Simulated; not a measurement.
# Point defect Ba_Zr+V_O in monoclinic ZrO2

Computed with PBE, PAW (plane waves to 420 eV). A 2×2×2 supercell of 96 sites was used; the energies come from a 2×2×2 shifted sampling of its zone. Sites at the start: the Zr site; O(1,3-fold) 2.06 Å away. Energies of charged states are corrected for periodic images (point charge plus alignment at distant sites). Dielectric constants: PBE linear response of the host. Finite-size and sampling errors can reach tenths of an eV here. Each state is the lowest found from its start.

Formation energies E_f are given with the Fermi level at the valence-band maximum. Chemical conditions: O-rich (Δμ(O) = 0.00 eV, Δμ(Zr) = -10.26 eV, Δμ(Ba) = -5.65 eV, bounded by BaO2 (I4/mmm); only phases computed here count, gases as isolated molecules at 0 K; BaZrO3 isn't among them, and would bound Ba more tightly and raise E_f). Reference phases: Ba: bcc Ba, O: O2 molecule in a box, Zr: hcp Zr.

| charge | moment (μB) | point group | largest move off a lattice site (Å) | image correction with alignment (eV) | E_f, O-rich (eV) |
|---|---|---|---|---|---|
| +2 | not spin-polarised | C1 | 1.11 | 0.31 | 2.64 |
| +1 | 1.0 | C1 | 0.65 | 0.07 | 2.96 |
| 0 | not spin-polarised | C1 | 0.58 | 0.00 | 3.10 |

Point groups are those of the whole cell at tolerances of 0.03 and 0.1 Å ("near" where only the looser one holds); none is given for unsettled states.

Transition levels above the valence-band maximum: ε(+2/+1) = 0.32 eV; ε(+1/0) = 0.14 eV. On the lower envelope of the bound states, inside the gap: (+2/0) at 0.23 eV; the others aren't thermodynamic.

Flagged in the runs: a doubtful potential alignment, a host whose relaxation on this sampling wasn't shown to rest, a strain field that reaches the edge of the cell.

All states together cost about 5 core-hours (a rough figure).
